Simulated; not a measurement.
Take BP in the zinc blende structure (space group F-43m, No. 216) as the base.

```xyz
2
Lattice="0.0000 2.2741 2.2741 2.2741 0.0000 2.2741 2.2741 2.2741 0.0000" Properties=species:S:1:pos:R:3 pbc="T T T"
P      3.4112     3.4112     3.4112
B      0.0000     0.0000     0.0000
```

The other end (x = 1) is BAs in the zinc blende structure (space group F-43m, No. 216): 13.90 Å³/atom, gap 1.21 eV.

The values are results of PBE (plane waves to 420 eV, PAW, no spin-orbit coupling), earlier PAW set, not measurements.

As replaces a fraction x of P; each row is one arrangement (x, atoms in the cell, starting space group or random), fully relaxed.

One change was made to it. Results:

The band gap shrinks by 0.10 eV, from 1.25 eV to 1.15 eV; the shortest interatomic distance shrinks by 0.011 Å to 1.958 Å.

Problem. Which change produced these results?
A) x(As) = 0.5, 8 atoms, I-42d
B) x(As) = 0.25, 8 atoms, Pmm2
C) x(As) = 0.75, 8 atoms, Pmm2

Solution. B, x(As) = 0.25, 8 atoms, Pmm2. For comparison, the shortest interatomic distance in the other runs: x(As) = 0.75, 8 atoms, Pmm2 gives 1.975 Å; x(As) = 0.5, 8 atoms, I-42d gives 1.974 Å.

Each cell is one ordered arrangement of few atoms, which overstates ordering effects compared with a random alloy. No phonon test of stability was made.

The program is a first-principles code.
